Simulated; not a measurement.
**OH on the 1x1 (111) surface of fcc Pt, one in a 1x1 cell, started at the site 'hollow Pt-Pt-Pt over Pt at depth 4.6 Å'**

Method: PBE (plane waves to 420 eV, PAW).

Set-up: 6 atoms, 6.9 Å thick at the start under the adsorbate (thin: gaps and levels are the slab's own); mesh 12x12x1; 0.1 eV smearing; dipole correction on; 2 atoms held, the rest relaxed; no symmetry held; no spin, no spin-orbit, no U, no dispersion correction. At the end it is bonded to 2 Pt, and the whole top Pt layer has slid by about 0.84 Å, from the hollows to the bridges of the layer below. The results are thus for this shifted stacking, not for OH on the regular fcc (111) surface. In PBE it is, or lies within 0.03 eV of, the lowest of the starts that converged.

```
Property                                                                                                                                         Result
--------------------------------------------------------------------------------------  ---------------------------------------------------------------
adsorption energy against H2O(g) − ½ H2(g)                                                                                                      1.12 eV
work function of the top face                                                                                                                   5.07 eV
change of the work function                                                                                                                    -0.61 eV
change of the step from the bottom to the top vacuum level, against the clean slab                                                             -0.62 eV
energy released by relaxation                                                                                                                   1.80 eV
height of the binding atom over the mean of the host atoms within 0.3 Å of the top one                                                          1.702 Å
nearest Pt in each of the top 3 layers                                                                         Pt at 2.21 Å, Pt at 3.97 Å, Pt at 6.46 Å
largest move of a host atom                                                                                                                      0.84 Å
note                                                                                    in the relaxation the adsorbate left its starting site by 1.6 Å
cost                                                                                                                        very roughly 8 core-minutes
```

A negative adsorption energy means that the adsorbate is more stable on the surface than in its reference.
